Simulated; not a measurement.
A run: LiNbO3 with a change (biaxial strain −2.70 %, plane normal [001], relaxed out of plane); PBEsol, no spin-orbit coupling.

Input:

Input:
```yaml
crystal:
  lattice:
    - [5.0424020045, 0, 0]
    - [2.5212010023, 4.366848232, 0]
    - [2.5212010023, -1.4556160773, 4.6105980523]
  atoms:
    - { symbol: Li, position: [0.5, 0.75, 0.25] }
    - { symbol: Li, position: [0.5, 0.25, 0.75] }
    - { symbol: Nb, position: [0, 0, 0] }
    - { symbol: Nb, position: [0, 0.5, 0.5] }
    - { symbol: O, position: [0.879600072, 0.870399928, 0.75] }
    - { symbol: O, position: [0.120399928, 0.129600072, 0.25] }
    - { symbol: O, position: [0.5, 0.629600072, 0.75] }
    - { symbol: O, position: [0.5, 0.370399928, 0.25] }
    - { symbol: O, position: [0.120399928, 0.25, 0.75] }
    - { symbol: O, position: [0.879600072, 0.75, 0.25] }
basis: { ecutwfc: 420, ecutrho_ratio: 4, xc_grid: 2, fft_grid_basis: typed }
kpoints: { mp_grid: { grid: [8, 8, 8] } }
hamiltonian:
  xc: pbesol
  dispersion: none
  pseudopotentials: { kind: paw }
scf: { occupations: { method: fermi_dirac, width: 0.05 } }
relax: { f_tol: 0.005, max_steps: 50, cell: { stress_tol: 0.01, fix: [a, b, gamma] } }
output: { forces: true, stress: true }
checkpoint: { write: state.ck, write_every: 1000 }
```

Output (explanatory and most iteration lines left out):

```
Relaxation: its limit of steps is 50 (relax.max_steps)
Pseudopotential: Li, paw, valence charge 3
Pseudopotential: Nb, paw, valence charge 13
Pseudopotential: O, paw, valence charge 6
Crystal: 10 atoms, lattice volume = 101.523 Å³
Basis set: ecut = 420 eV, 1959 PW (Γ), exchange–correlation on 72×72×80 points (8 copies of the dense FFT grid, shifted against one another)
Bands: 44, of which v1, the nominal top of the filled ones, is band 34 counted from 1 (33 counted from 0)
Symmetry: 12 space group operations
Space group: R-3c (ITA 167), of the structure as read, at distance tolerance 4.7e-5 Å
k-points: 65 of 512
Functional: x = pbesol(κ = 0.804, μ = 0.12345679012345678), c = pbesol(β = 0.046)
SCF iter   1: F=—  HF=-12772.472320 eV  |F-HF|=—  |Δ(HF+E_count)|=         —  Δρ=1.72e-2  dr2=2.46e-1  ethr=1.77e-3  ⟨swp⟩=6.2  Hψ=11976  notcnv=0  defer=17
SCF iter   2: F=—  HF=-12772.418465 eV  |F-HF|=—  |Δ(HF+E_count)|=   5.39e-2  Δρ=4.64e-3  dr2=1.96e-2  ethr=3.62e-4  ⟨swp⟩=2.0  Hψ=4842  notcnv=0  defer=230
SCF 1 converged in 7 iterations: F = -12772.414388 eV  dr2 = 9.35e-9
relax step   1: F+E_penalty+E_count = -12772.41438820 eV  Δ(F+E_penalty+E_count) = +0.000e0 eV  max|allowed force component| = 3.947e-1 eV/Å  Δτ_max = 0.0000 Å  P = +10.265 GPa  Ω = 101.523 Å³  fix = [a, b, gamma]  reactions: a +12.751, b +12.751 GPa  (7 SCF iters, dr2 threshold 1.00e-7 eV, accepted)
[... steps on the carried basis left out ...]
relax step   7: F+E_penalty+E_count = -12772.46743651 eV  Δ(F+E_penalty+E_count) = +1.568e-4 eV  max|allowed force component| = 5.963e-5 eV/Å  Δτ_max = 0.0003 Å  P = +5.638 GPa  Ω = 102.355 Å³  energy of the carried Pulay correction = -1.705e-4 eV  fix = [a, b, gamma]  reactions: a +8.456, b +8.456 GPa  (6 SCF iters, dr2 threshold 3.24e-8 eV, accepted)
Crystal: 10 atoms, lattice volume = 102.355 Å³
SCF iter   1: F=—  HF=-12772.467565 eV  |F-HF|=—  |Δ(HF+E_count)|=         —  Δρ=3.11e-6  dr2=1.50e-9  ethr=2.30e-8  ⟨swp⟩=3.1  Hψ=19181  notcnv=0
SCF iter   2: F=—  HF=-12772.467569 eV  |F-HF|=—  |Δ(HF+E_count)|=   3.76e-6  Δρ=1.49e-6  dr2=2.71e-10  ethr=2.20e-12  ⟨swp⟩=3.1  Hψ=6478  notcnv=0
SCF 8 converged in 8 iterations: F = -12772.467569 eV  dr2 = 1.34e-18
SCF converged after 8 iterations
Free energy (F): -12772.467569 eV
Internal energy: -12772.467569 eV  (E = F + TS)
E sigma→0 (E₀):  -12772.467569 eV
Fermi energy:    9.113776 eV
--- Forces (eV/Å), atoms counted from 1 ---
  atom   1  Li     0.00000000    -0.00000000    -0.00000000
  atom   2  Li    -0.00000000     0.00000000     0.00000000
  atom   3  Nb    -0.00000000     0.00000000     0.00000000
  atom   4  Nb    -0.00000000    -0.00000000     0.00000000
  atom   5  O     -0.00003014     0.00005220     0.00000000
  atom   6  O      0.00003014    -0.00005220    -0.00000000
  atom   7  O     -0.00003014    -0.00005220     0.00000000
  atom   8  O      0.00003014     0.00005220    -0.00000000
  atom   9  O      0.00006028    -0.00000000    -0.00000000
  atom  10  O     -0.00006028     0.00000000     0.00000000
--- Stress (GPa, compression-positive) ---
        8.455751      -0.000000      -0.000000
       -0.000000       8.455751      -0.000000
       -0.000000      -0.000000       0.006911
  P = ⅓ Tr σ = 5.6395 GPa (56.395 kbar)
--- Relaxed structure (6 steps of the walk, 6 accepted, 2 SCFs on fresh bases) ---
  cell:  # Å, volume = 102.3553 Å³
    - [5.042402004505441, -2.8867513728381448e-11, -3.645515216563048e-11]
    - [2.5212010022777207, 4.366848231980854, -3.4013137538749456e-11]
    - [2.5212010022779943, -1.455616077329393, 4.648415052164833]
  atoms:
    - { symbol: Li, position: [0.5, 0.7500000000000001, 0.25] }
    - { symbol: Li, position: [0.49999999999999994, 0.25, 0.7500000000000001] }
    - { symbol: Nb, position: [4.840547876842306e-20, 3.9724840065476435e-20, 1.9055714820849218e-30] }
    - { symbol: Nb, position: [-1.1102230246251565e-16, 0.5000000000000001, 0.5000000000000002] }
    - { symbol: O, position: [0.8730784192835079, 0.8769215807164917, 0.7500000000000002] }
    - { symbol: O, position: [0.1269215807164916, 0.1230784192835084, 0.25] }
    - { symbol: O, position: [0.4999999999999998, 0.6230784192835086, 0.7500000000000002] }
    - { symbol: O, position: [0.5, 0.37692158071649173, 0.25000000000000006] }
    - { symbol: O, position: [0.1269215807164915, 0.25, 0.7500000000000002] }
    - { symbol: O, position: [0.8730784192835085, 0.7500000000000003, 0.2500000000000001] }
```

No phonon test of stability was made. The cell was made from LiNbO3 (space group R-3c, No. 167) by this change: biaxial strain −2.70 %, plane normal [001], relaxed out of plane.
